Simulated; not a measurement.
Start from Ru in the hcp (Mg type) structure (space group P6_3/mmc, No. 194; a = 2.692 Å, c = 4.246 Å).

The change: every Ru is replaced by S, then cell and atoms are relaxed.

Levels (PAW): PBEsol (420 eV, no SOC); r2SCAN (500 eV, without spin-orbit coupling).

The geometry is relaxed with PBEsol, to a = 3.280 Å and c = 3.460 Å. It is no longer close-packed: each S has six nearest neighbours at 2.56 Å.

```
Item               Value
---------------  -------
PBEsol pressure  0.0 GPa
```

With r2SCAN at the same geometry, the pressure goes from zero to 4.6 GPa.

Higher levels are single points at the geometry relaxed with the first level. This metallic sulfur is a hypothetical phase (sulfur's stable form consists of S8 rings): it was relaxed in the symmetry of its start and not tested for stability.
